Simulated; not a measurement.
The reference is Ag in the fcc (Cu type) structure (space group Fm-3m, No. 225; relaxed with 0.1 eV smearing).

```xyz
1
Lattice="0.0000 2.0742 2.0742 2.0742 0.0000 2.0742 2.0742 2.0742 0.0000" Properties=species:S:1:pos:R:3 pbc="T T T"
Ag     0.0000     0.0000     0.0000
```

Cartesian axes are those of the cell as printed.

Method: PBE (plane waves to 420 eV, PAW, spin-orbit coupling left out).

Strains are applied to the cell and any free atomic positions relax; under biaxial strain the out-of-plane vector relaxes too.

One change was made to it. Results:

```tsv
quantity	base	after
energy relative to the base (free energy F)	0 meV/atom	+2.0 meV/atom
pressure (mean of the normal stresses, compression positive)	0.0 GPa	0.8 GPa
```

Question: Which of these changes matches the shifts?
A) biaxial strain −1.50 %, plane normal [001], relaxed out of plane
B) biaxial strain +2.00 %, plane normal [001], relaxed out of plane
C) biaxial strain +1.00 %, plane normal [001], relaxed out of plane
D) biaxial strain −2.50 %, plane normal [001], relaxed out of plane

Answer: A, biaxial strain −1.50 %, plane normal [001], relaxed out of plane. For comparison, the pressure in the other runs: biaxial strain +2.00 %, plane normal [001], relaxed out of plane gives -0.8 GPa; biaxial strain −2.50 %, plane normal [001], relaxed out of plane gives 1.5 GPa; biaxial strain +1.00 %, plane normal [001], relaxed out of plane gives -0.4 GPa.

Stability against distortions was not tested.

The program is a code for electronic structure.
